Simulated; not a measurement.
Structure of liquid or glassy (it is in mid-quench) In₉Ga₉Zn₉O₃₇ (periodic cell): The frame is taken from the quench, at a set temperature of 1667 K (mean kinetic temperature of the ramp that ends there 1861 K), run with the CHGNet potential and a short-range wall. O atoms were pushed apart under 1.9 Å during the dynamics, to hinder bonds among them. The volume is set by the preparation, not predicted. It is a model cell: composition and starting density were chosen by hand, and all elements were melted together. Formal charges leave 2 holes over. Levels lie close to the Fermi energy in this frame, and no moments were tried. The stretch lasted under a few ps.

```
Ga9In9Zn9O37
1.0
    9.31515     0.00000     0.00000
    0.00000     9.31515     0.00000
    0.00000     0.00000     9.31515
In Ga Zn O
9 9 9 37
Cartesian
  6.05164   7.62944   7.17774
  6.13821   5.99143   4.54788
  4.75797   1.69095   8.15708
  9.11824   3.12182   0.12579
  7.58365   0.18723   9.21190
  8.12322   1.27536   6.33555
  1.81265   8.62704   7.49371
  0.44945   7.14152   4.94017
  5.89920   6.37551   0.84650
  9.09206   4.14936   5.69815
  6.24418   4.23117   7.75275
  3.93698   4.18437   4.63662
  4.00172   8.72686   0.67502
  3.21020   0.80265   4.44841
  2.09236   2.71286   7.25299
  8.17648   4.82453   2.61533
  8.88278   1.16917   3.37881
  3.31378   7.58260   3.65976
  0.57613   8.08332   1.38488
  6.26500   9.08725   2.99017
  8.74066   6.26697   7.98709
  2.48727   1.75294   1.10974
  1.55527   3.31920   2.89422
  6.22046   2.91427   4.11860
  2.34376   5.78090   1.65473
  4.42507   3.75981   1.12327
  3.27536   5.69981   6.90555
  0.30702   4.98018   1.46013
  5.35208   5.56507   6.48892
  3.17442   4.25352   2.63115
  9.14259   9.19829   4.71645
  6.63653   2.82674   6.31440
  3.82699   6.62428   0.97299
  5.47602   4.33447   3.32718
  7.61742   6.55773   6.18966
  4.36116   2.20279   4.39107
  7.16320   6.38154   2.75701
  3.74189   6.16128   4.63508
  1.72110   7.04377   2.78364
  7.46109   2.10300   9.00086
  1.94484   2.72549   8.99573
  0.70991   5.10981   4.57691
  8.18609   4.43763   7.61060
  9.23766   2.91499   2.33720
  8.03333   7.35572   0.01434
  1.97076   1.32962   3.00533
  5.64205   8.28514   4.82807
  0.43936   2.68161   6.45443
  6.02957   8.49363   1.23643
  6.78404   4.60514   0.28931
  1.29596   6.79923   6.89672
  4.61956   1.70871   0.83467
  4.14737   9.14799   2.63197
  6.21105   0.29274   7.21289
  3.00209   0.95836   6.68790
  9.30969   0.42732   7.82906
  2.16116   8.76269   0.16423
  2.32242   8.40648   4.99520
  3.98819   7.78075   8.05189
  4.47533   3.78951   8.20481
  7.14402   1.28882   3.25083
  7.62000   4.30271   4.27775
  2.60663   4.02145   6.10356
  8.72994   0.01614   1.78589
```

Method: PBE, scalar-relativistic without spin-orbit coupling (plane waves to 420 eV, PAW). Sampling: the zone centre alone; Fermi-Dirac width 0.1 eV; no spin polarisation. One k-point is coarse where levels lie close to the Fermi energy, as here: forces can move by some tenths of an eV/Å on a denser mesh.

**Question.** What static pressure (without the ions' kinetic part) does the frame have on this sampling and cutoff?

**Answer.** 3.74 GPa

**Question.** Which atoms bear the largest forces, and how large is the r.m.s. force component?

**Answer.** O61 (4.24 eV/Å along [-0.45, 0.80, 0.39]), Ga17 (4.06 eV/Å along [0.67, -0.34, -0.66]), Zn24 (3.91 eV/Å along [0.33, -0.90, 0.29]), O44 (3.76 eV/Å along [-0.78, -0.59, 0.21]), In3 (3.63 eV/Å along [0.31, -0.22, -0.92]), Ga15 (3.47 eV/Å along [0.32, -0.50, -0.80]), In5 (3.37 eV/Å along [0.27, -0.85, 0.45]), O49 (3.08 eV/Å along [-0.37, -0.04, -0.93]). The r.m.s. component is 1.30 eV/Å.
